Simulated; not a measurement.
A stack in vacuum: Hf-slab (1×1) on GaN-ML (1×1), started at antiparallel, no shift (facing Hf atop N, held by symmetry; GaN-ML a predicted or substrate-bound sheet, here free; layers strained to one cell); the local minimum reached from a spacing of 3.1 Å, and another start can end elsewhere.

These are PBE+D3(BJ) (plane waves to 420 eV, PAW) values and carry that method's errors. No spin–orbit coupling. Its k-point mesh 15×15×1, Fermi–Dirac width 0.05 eV. A dipole correction is on.

**Question.** Predict its spacing, binding and band alignment.

**Answer.** gap between facing atomic planes: 2.27 Å
step of the vacuum level across the stack (top less bottom): +0.02 eV
in-plane strain of Hf-slab against the same thin slab relaxed alone: +1.8 %
interaction energy of the frozen layers: -148.3 meV/Å²
interaction energy without the D3 term at this geometry: -107.6 meV/Å²
work functions of the lower and upper faces: 4.27 and 4.29 eV
estimate of the barrier from a rigid shift of the sheet's edges: withheld, since binding this strong or this close can mix the sheet's bands with the metal's
work function of the free Hf-slab face: 4.41 eV
electron barrier by the Schottky–Mott rule, from the layers frozen as in the stack: 1.69 eV
